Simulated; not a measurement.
A periodic model of amorphous Si39N52 on silicon (111): the first 64 atoms (Si64) started as the crystal, and the film has two interfaces. The film was packed at random, melted and quenched on the CHGNet potential while the crystal's atoms were held, annealed with the faces free, and all was then relaxed with DFT. N atoms were pushed apart under 1.9 Å during the dynamics, to hinder bonds among them. The hot cell started wider than the set density and was brought back towards it in steps. It is the lowest in DFT energy of 8 quenches. It is a model cell: composition and starting density were chosen by hand. No dispersion term was used. The lateral cell is the crystal's; c was relaxed. The relaxation (PBE, scalar-relativistic without spin-orbit coupling (plane waves to 420 eV, PAW)) ran on a 2×1×1 Γ-centred mesh; on a 3×2×1 Γ-centred mesh force components of up to 0.09 eV/Å and stress components of up to 1.8 GPa stay. A PBE run seeded with moments lost them. It is one small, fast-quenched sample.

```yaml
crystal:
  lattice:
    - [7.73575, 0.00000, 0.00000]
    - [0.00000, 13.39871, 0.00000]
    - [0.00000, 0.00000, 22.82229]
  atoms:
    - { symbol: Si, position: [0.18840, 0.11129, 0.01587] }
    - { symbol: Si, position: [0.90289, 0.34862, 0.05480] }
    - { symbol: Si, position: [0.22165, 0.56760, 0.01727] }
    - { symbol: Si, position: [0.99575, 0.81775, 0.01929] }
    - { symbol: Si, position: [0.66338, 0.08738, 0.00670] }
    - { symbol: Si, position: [0.39850, 0.35324, 0.00869] }
    - { symbol: Si, position: [0.72079, 0.59562, 0.01788] }
    - { symbol: Si, position: [0.44667, 0.83953, 0.01502] }
    - { symbol: Si, position: [0.98373, 0.98820, 0.03658] }
    - { symbol: Si, position: [0.17702, 0.26961, 0.05988] }
    - { symbol: Si, position: [0.96399, 0.51678, 0.06025] }
    - { symbol: Si, position: [0.23295, 0.73313, 0.05132] }
    - { symbol: Si, position: [0.42635, 0.00903, 0.04578] }
    - { symbol: Si, position: [0.66714, 0.27331, 0.01225] }
    - { symbol: Si, position: [0.47608, 0.50418, 0.05507] }
    - { symbol: Si, position: [0.71413, 0.76223, 0.05110] }
    - { symbol: Si, position: [0.98368, 0.00282, 0.14178] }
    - { symbol: Si, position: [0.23778, 0.26309, 0.15854] }
    - { symbol: Si, position: [0.97766, 0.51346, 0.16382] }
    - { symbol: Si, position: [0.23941, 0.74959, 0.15603] }
    - { symbol: Si, position: [0.47928, 0.01330, 0.14908] }
    - { symbol: Si, position: [0.75197, 0.24490, 0.13234] }
    - { symbol: Si, position: [0.49170, 0.50262, 0.15908] }
    - { symbol: Si, position: [0.72946, 0.75856, 0.15490] }
    - { symbol: Si, position: [0.99021, 0.16775, 0.17888] }
    - { symbol: Si, position: [0.23367, 0.42842, 0.19494] }
    - { symbol: Si, position: [0.98137, 0.68049, 0.19395] }
    - { symbol: Si, position: [0.23491, 0.92257, 0.17924] }
    - { symbol: Si, position: [0.49911, 0.18284, 0.18151] }
    - { symbol: Si, position: [0.73896, 0.41262, 0.19102] }
    - { symbol: Si, position: [0.49159, 0.66993, 0.19379] }
    - { symbol: Si, position: [0.73532, 0.92749, 0.18202] }
    - { symbol: Si, position: [0.02745, 0.18547, 0.27954] }
    - { symbol: Si, position: [0.24977, 0.43124, 0.29954] }
    - { symbol: Si, position: [0.99554, 0.68321, 0.29790] }
    - { symbol: Si, position: [0.24149, 0.92570, 0.28223] }
    - { symbol: Si, position: [0.54847, 0.19353, 0.28444] }
    - { symbol: Si, position: [0.74285, 0.44161, 0.29379] }
    - { symbol: Si, position: [0.50532, 0.68114, 0.29866] }
    - { symbol: Si, position: [0.76055, 0.93270, 0.28562] }
    - { symbol: Si, position: [0.21955, 0.08380, 0.32862] }
    - { symbol: Si, position: [0.98785, 0.34470, 0.31934] }
    - { symbol: Si, position: [0.24709, 0.60111, 0.32943] }
    - { symbol: Si, position: [0.01363, 0.84956, 0.32789] }
    - { symbol: Si, position: [0.79052, 0.10196, 0.31505] }
    - { symbol: Si, position: [0.50816, 0.35181, 0.33272] }
    - { symbol: Si, position: [0.75739, 0.60172, 0.33931] }
    - { symbol: Si, position: [0.50167, 0.85409, 0.31950] }
    - { symbol: Si, position: [0.14778, 0.07086, 0.43155] }
    - { symbol: Si, position: [0.07222, 0.42795, 0.44674] }
    - { symbol: Si, position: [0.21618, 0.57639, 0.43067] }
    - { symbol: Si, position: [0.09707, 0.90143, 0.42728] }
    - { symbol: Si, position: [0.58044, 0.07720, 0.38774] }
    - { symbol: Si, position: [0.59164, 0.37334, 0.43548] }
    - { symbol: Si, position: [0.87992, 0.68800, 0.46994] }
    - { symbol: Si, position: [0.56504, 0.90319, 0.41625] }
    - { symbol: Si, position: [0.98070, 0.19388, 0.47818] }
    - { symbol: Si, position: [0.23212, 0.29269, 0.47373] }
    - { symbol: Si, position: [0.87186, 0.44458, 0.52237] }
    - { symbol: Si, position: [0.35262, 0.86530, 0.48787] }
    - { symbol: Si, position: [0.41448, 0.14967, 0.45988] }
    - { symbol: Si, position: [0.86806, 0.31145, 0.41115] }
    - { symbol: Si, position: [0.63000, 0.55158, 0.46832] }
    - { symbol: Si, position: [0.82791, 0.86113, 0.46181] }
    - { symbol: Si, position: [0.85410, 0.93875, 0.55505] }
    - { symbol: Si, position: [0.17460, 0.46364, 0.80398] }
    - { symbol: Si, position: [0.63525, 0.69972, 0.57976] }
    - { symbol: Si, position: [0.05019, 0.21341, 0.89561] }
    - { symbol: Si, position: [0.66424, 0.11594, 0.61940] }
    - { symbol: Si, position: [0.31655, 0.69556, 0.50874] }
    - { symbol: Si, position: [0.86532, 0.60266, 0.80409] }
    - { symbol: Si, position: [0.52071, 0.81273, 0.91553] }
    - { symbol: Si, position: [0.60540, 0.97113, 0.83020] }
    - { symbol: Si, position: [0.70133, 0.61332, 0.91424] }
    - { symbol: Si, position: [0.29221, 0.63067, 0.89655] }
    - { symbol: Si, position: [0.16916, 0.09533, 0.76869] }
    - { symbol: Si, position: [0.70677, 0.83806, 0.66090] }
    - { symbol: Si, position: [0.39493, 0.43133, 0.70304] }
    - { symbol: Si, position: [0.39348, 0.26282, 0.83456] }
    - { symbol: Si, position: [0.23206, 0.40181, 0.92399] }
    - { symbol: Si, position: [0.92552, 0.62146, 0.67907] }
    - { symbol: Si, position: [0.84501, 0.40287, 0.86762] }
    - { symbol: Si, position: [0.95063, 0.02935, 0.84977] }
    - { symbol: Si, position: [0.88248, 0.28293, 0.56238] }
    - { symbol: Si, position: [0.79313, 0.89345, 0.93183] }
    - { symbol: Si, position: [0.03554, 0.50295, 0.59947] }
    - { symbol: Si, position: [0.83925, 0.00224, 0.72066] }
    - { symbol: Si, position: [0.53589, 0.51530, 0.81369] }
    - { symbol: Si, position: [0.66789, 0.31312, 0.76891] }
    - { symbol: Si, position: [0.55283, 0.63616, 0.71127] }
    - { symbol: Si, position: [0.05346, 0.74199, 0.88620] }
    - { symbol: Si, position: [0.26392, 0.90329, 0.82007] }
    - { symbol: Si, position: [0.53331, 0.26303, 0.52538] }
    - { symbol: Si, position: [0.30325, 0.08724, 0.88511] }
    - { symbol: Si, position: [0.20891, 0.69181, 0.76963] }
    - { symbol: Si, position: [0.96759, 0.20491, 0.68598] }
    - { symbol: Si, position: [0.30377, 0.64258, 0.64392] }
    - { symbol: Si, position: [0.51402, 0.91812, 0.58043] }
    - { symbol: Si, position: [0.38455, 0.21356, 0.69641] }
    - { symbol: Si, position: [0.64718, 0.18759, 0.88226] }
    - { symbol: Si, position: [0.23251, 0.35488, 0.60526] }
    - { symbol: Si, position: [0.46833, 0.99723, 0.70879] }
    - { symbol: Si, position: [0.98028, 0.39421, 0.69569] }
    - { symbol: N, position: [0.85245, 0.30040, 0.72521] }
    - { symbol: N, position: [0.38777, 0.32690, 0.65921] }
    - { symbol: N, position: [0.15272, 0.78909, 0.81769] }
    - { symbol: N, position: [0.43993, 0.54435, 0.67078] }
    - { symbol: N, position: [0.46587, 0.87353, 0.84794] }
    - { symbol: N, position: [0.72766, 0.64056, 0.52307] }
    - { symbol: N, position: [0.66153, 0.01614, 0.57134] }
    - { symbol: N, position: [0.16378, 0.98738, 0.86840] }
    - { symbol: N, position: [0.17932, 0.42711, 0.73187] }
    - { symbol: N, position: [0.71488, 0.68947, 0.66243] }
    - { symbol: N, position: [0.96726, 0.05020, 0.77528] }
    - { symbol: N, position: [0.01672, 0.34273, 0.90968] }
    - { symbol: N, position: [0.87793, 0.14039, 0.87893] }
    - { symbol: N, position: [0.35320, 0.70714, 0.71253] }
    - { symbol: N, position: [0.48693, 0.23511, 0.76374] }
    - { symbol: N, position: [0.50159, 0.90054, 0.65943] }
    - { symbol: N, position: [0.98230, 0.82092, 0.94075] }
    - { symbol: N, position: [0.87688, 0.88896, 0.69100] }
    - { symbol: N, position: [0.08982, 0.62814, 0.62675] }
    - { symbol: N, position: [0.10634, 0.66077, 0.48037] }
    - { symbol: N, position: [0.64292, 0.18702, 0.95703] }
    - { symbol: N, position: [0.77620, 0.60857, 0.41707] }
    - { symbol: N, position: [0.22662, 0.53142, 0.93958] }
    - { symbol: N, position: [0.84133, 0.10499, 0.66811] }
    - { symbol: N, position: [0.29769, 0.98869, 0.75924] }
    - { symbol: N, position: [0.63946, 0.99765, 0.75705] }
    - { symbol: N, position: [0.50286, 0.68001, 0.90528] }
    - { symbol: N, position: [0.30303, 0.57897, 0.81715] }
    - { symbol: N, position: [0.72849, 0.30442, 0.84134] }
    - { symbol: N, position: [0.54992, 0.42535, 0.75892] }
    - { symbol: N, position: [0.41328, 0.59690, 0.46911] }
    - { symbol: N, position: [0.20351, 0.15253, 0.94144] }
    - { symbol: N, position: [0.17275, 0.17570, 0.71098] }
    - { symbol: N, position: [0.67965, 0.23281, 0.58386] }
    - { symbol: N, position: [0.32837, 0.31146, 0.54449] }
    - { symbol: N, position: [0.80567, 0.99116, 0.98557] }
    - { symbol: N, position: [0.87129, 0.66807, 0.86948] }
    - { symbol: N, position: [0.95767, 0.48213, 0.81977] }
    - { symbol: N, position: [0.52180, 0.07125, 0.87043] }
    - { symbol: N, position: [0.66726, 0.49782, 0.87659] }
    - { symbol: N, position: [0.47614, 0.10836, 0.66408] }
    - { symbol: N, position: [0.69018, 0.82569, 0.58319] }
    - { symbol: N, position: [0.02438, 0.29748, 0.63094] }
    - { symbol: N, position: [0.71236, 0.17513, 0.06284] }
    - { symbol: N, position: [0.65321, 0.61055, 0.77639] }
    - { symbol: N, position: [0.00284, 0.64780, 0.74869] }
    - { symbol: N, position: [0.30424, 0.38768, 0.84916] }
    - { symbol: N, position: [0.40981, 0.68368, 0.58214] }
    - { symbol: N, position: [0.88797, 0.49556, 0.66427] }
    - { symbol: N, position: [0.21033, 0.17688, 0.83264] }
    - { symbol: N, position: [0.80215, 0.93914, 0.86073] }
    - { symbol: N, position: [0.43855, 0.10672, 0.32882] }
```

Neighbours within Si-Si 2.60 Å, Si-N 2.18 Å, N-N 1.70 Å count as bonded. Two cations that share two anions don't count as bonded, nor two that share one unless they lie closer than Si-Si 2.38 Å. Bonds from atoms of the crystal to atoms of the film: 23 Si-N, 11 Si-Si.

At PBE the highest filled and lowest empty level of the cell lie 0.64 eV apart on a 3×2×1 Γ-centred mesh and 0.60 eV at the zone centre alone. Single points at the zone centre follow on the same geometry (r2SCAN at 500 eV). Shares are charges in the atoms' smoothed Voronoi cells, summed over 1 Å slices within the crystal's planes.

### Question
What gap do r2SCAN give at the zone centre, and where do the two edge levels lie?

### Answer

| functional | gap at the zone centre (eV) | share of the highest filled level in the crystal's slices | share of the lowest empty level there |
|---|---|---|---|
| PBE | 0.60 | 0.95 | 0.83 |
| r2SCAN | 0.75 | 0.95 | 0.84 |
At r2SCAN the highest filled level lies in the crystal and the lowest empty one in the crystal. With both there, this is a gap of the thin crystal layer with its faces, not of the bulk crystal.
